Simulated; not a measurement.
Start of a relaxation of In2O3-ML on In2O3-ML (In2O3-ML a predicted or substrate-bound sheet, here free):

```yaml
crystal:
  lattice:
    - [3.40482, 0.00000, 0.00000]
    - [-1.70241, 2.94866, 0.00000]
    - [0.00000, 0.00000, 31.64800]
  atoms:
    - { symbol: O, position: [0.33333, 0.66667, 0.28438] }
    - { symbol: In, position: [0.66667, 0.33333, 0.31176] }
    - { symbol: O, position: [0.66667, 0.33333, 0.37551] }
    - { symbol: In, position: [0.00000, 0.00000, 0.41834] }
    - { symbol: O, position: [0.33333, 0.66667, 0.45102] }
    - { symbol: O, position: [0.00000, 0.00000, 0.71562] }
    - { symbol: In, position: [0.66667, 0.33333, 0.68824] }
    - { symbol: O, position: [0.66667, 0.33333, 0.62449] }
    - { symbol: In, position: [0.33333, 0.66667, 0.58166] }
    - { symbol: O, position: [0.00000, 0.00000, 0.54898] }
```

The numbers are results of PBE+D3(BJ) (plane waves to 420 eV, PAW), not measurements. No spin–orbit coupling. Its k-point mesh 9×9×1, Fermi–Dirac width 0.01 eV. A dipole correction is on.

Held fixed: the whole cell; free forces relaxed under 0.012 eV/Å.

Task: What does it relax into, and how much energy is released?

Result: The energy falls by 0.942 eV, and the end has space group P-3m1, which the start had and the run cannot lower; the largest move of an atom within the cell is 1.015 Å (O6).

```yaml
crystal:
  lattice:
    - [3.40482, 0.00000, 0.00000]
    - [-1.70241, 2.94866, 0.00000]
    - [0.00000, 0.00000, 31.64800]
  atoms:
    - { symbol: O, position: [0.33333, 0.66667, 0.31643] }
    - { symbol: In, position: [0.66667, 0.33333, 0.34016] }
    - { symbol: O, position: [0.66667, 0.33333, 0.40385] }
    - { symbol: In, position: [0.00000, 0.00000, 0.44608] }
    - { symbol: O, position: [0.33333, 0.66667, 0.46917] }
    - { symbol: O, position: [0.00000, 0.00000, 0.68357] }
    - { symbol: In, position: [0.66667, 0.33333, 0.65984] }
    - { symbol: O, position: [0.66667, 0.33333, 0.59615] }
    - { symbol: In, position: [0.33333, 0.66667, 0.55392] }
    - { symbol: O, position: [0.00000, 0.00000, 0.53083] }
```
